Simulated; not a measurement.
Start of a relaxation of (Ga,In)As alloy cell Ga5In3As8 (zinc blende start), prepared with a machine-learned potential:

```xyz
32
Lattice="-5.9217 5.9217 5.9216 5.9217 -5.9217 5.9216 5.9217 5.9217 -5.9216" Properties=species:S:1:pos:R:3 pbc="T T T"
Ga     5.9217     2.9925    -2.9608
In     5.9217     0.0000     0.0000
Ga     5.9217    -2.9925     2.9608
Ga     2.9925     5.9217    -2.9608
Ga     0.0000     0.0000     0.0000
In     2.9609     2.9609     0.0285
Ga     2.9292     0.0000     2.9608
Ga     5.9217     2.9925     2.9608
In     2.9609    -2.9608     5.8931
In     0.0000     5.9217     0.0000
Ga     0.0000     2.9292     2.9608
Ga     2.9925     5.9217     2.9608
Ga     0.0000     0.0000     5.9216
In     2.9609     2.9609     5.9500
Ga    -2.9925     5.9217     2.9608
In    -2.9609     2.9608     5.8931
As     1.4111    -1.4110     4.3868
As     7.4108     1.4891     1.6299
As     1.4891     4.4326    -1.6299
As    -1.4110     1.4110     4.3868
As     1.4111     1.4111     1.5348
As     4.5107     4.5107     1.5348
As     4.4326     1.4891     4.2916
As    -4.5107     4.5106     4.3868
As    -1.4891     4.4326     1.6299
As     1.4891     7.4108     1.6299
As     1.4891     4.4326     4.2916
As     4.5107    -4.5106     4.3868
As     1.4111     1.4110     7.4564
As     4.5107     4.5107    -4.3868
As     4.4326     1.4891    -1.6299
As     4.4326    -1.4891     1.6299
```

These are PBE (plane waves to 420 eV, PAW) values and carry that method's errors. Scalar-relativistic, without spin–orbit coupling. Its k-point mesh 3×3×3, Fermi–Dirac width 0.01 eV.

Held fixed: nothing of the cell; free forces relaxed under 0.03 eV/Å.

**Question.** What does it relax into, and how much energy is released?

**Answer.** The energy falls by 0.040 eV, and the end has space group P-4m2, which the start had and the run cannot lower.

```xyz
32
Lattice="-5.9041 5.9041 5.9313 5.9041 -5.9041 5.9313 5.9041 5.9041 -5.9313" Properties=species:S:1:pos:R:3 pbc="T T T"
Ga     5.9041     2.9970    -2.9656
In     5.9041     0.0000     0.0000
Ga     5.9041    -2.9970     2.9656
Ga     2.9970     5.9041    -2.9656
Ga     0.0000     0.0000     0.0000
In     2.9521     2.9521     0.0012
Ga     2.9071     0.0000     2.9656
Ga     5.9041     2.9970     2.9656
In     2.9521    -2.9521     5.9301
In     0.0000     5.9041     0.0000
Ga     0.0000     2.9071     2.9656
Ga     2.9970     5.9041     2.9656
Ga     0.0000     0.0000     5.9313
In     2.9521     2.9521     5.9325
Ga    -2.9970     5.9041     2.9656
In    -2.9521     2.9521     5.9301
As     1.4112    -1.4112     4.4174
As     7.3900     1.4859     1.6243
As     1.4859     4.4183    -1.6243
As    -1.4112     1.4112     4.4174
As     1.4112     1.4112     1.5139
As     4.4929     4.4929     1.5139
As     4.4183     1.4859     4.3070
As    -4.4929     4.4929     4.4174
As    -1.4859     4.4183     1.6243
As     1.4859     7.3900     1.6243
As     1.4859     4.4183     4.3070
As     4.4929    -4.4929     4.4174
As     1.4112     1.4112     7.4452
As     4.4929     4.4929    -4.4174
As     4.4183     1.4859    -1.6243
As     4.4183    -1.4859     1.6243
```
